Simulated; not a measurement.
Band offsets of AlN less MgO at a (001) junction, both in the rock salt type (AlN held in this type, which need not be the stable form) on the lattice of MgO, plain interfaces, from a 6/6 superlattice relaxed at PBE. Every level ran on that geometry; hybrids on coarser meshes.

Levels used, each named beside its values: PBE (plane waves to 420 eV, PAW); r2SCAN (plane waves to 500 eV, PAW); HSE06 (plane waves to 420 eV, PAW). Geometries and values that name no level are of the first. No spin–orbit coupling; PBE gaps are too small against experiment. Its k-point mesh 8×8×1, Fermi–Dirac width 0.01 eV. HSE06 ran on meshes of its own (7×7×5, 6×6×1); its edges and gaps are taken over the mesh and over extra points off it, mostly where PBE has its edges.

```tsv
level	valence offset (eV)	conduction offset (eV)	alignment
PBE	+2.64	+1.61	type II
r2SCAN	+2.84	+1.75	type II
HSE06	(withheld)	(withheld)	–
```

Problem. What belongs in the gaps?

Solution. 
- HSE06, valence offset (eV): +3.10
- HSE06, conduction offset (eV): +1.62

Against the last row, PBE's valence offset differs by -0.46 eV and its conduction offset by -0.01 eV (PBE less that row).
